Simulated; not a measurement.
**Pressure series in KNbO3**

The parent structure is KNbO$_{3}$ in the cubic perovskite structure (space group Pm-3m, No. 221).

```
KNbO3
1.0
    4.02639     0.00000     0.00000
    0.00000     4.02639     0.00000
    0.00000     0.00000     4.02639
K Nb O
1 1 3
Direct
  0.00000   0.00000   0.00000
  0.50000   0.50000   0.50000
  0.00000   0.50000   0.50000
  0.50000   0.50000   0.00000
  0.50000   0.00000   0.50000
```

Cell and atoms are relaxed at each pressure.

Level of theory: Kohn–Sham DFT with the PBE functional, run with PAW and 420 eV plane waves, no SOC.

```
pressure (GPa)  band gap (eV)
--------------  -------------
-2                       1.51
-1                       1.52
0                        1.53
7                           ?
15                       1.68
```

Task: Fit E_g = E₀ + αP + βP² to the rows shown and predict the withheld row.

Result: Least squares on the printed values gives E₀ = 1.53 eV, α = 10.00 meV/GPa, β = 6.8e-14 meV/GPa² (largest residual 0.00 eV); this predicts 1.60 eV, and the run gives 1.60 eV, in agreement.

Load acts through the strain it causes; cell and atoms are relaxed under it. Whether these cells are dynamically stable was not tested. Competing high-pressure phases were not computed. Many cubic perovskites are stable only at high temperature; tilts and polar distortions were not tested. This is not the structure that KNbO3 has at room temperature and ambient pressure.
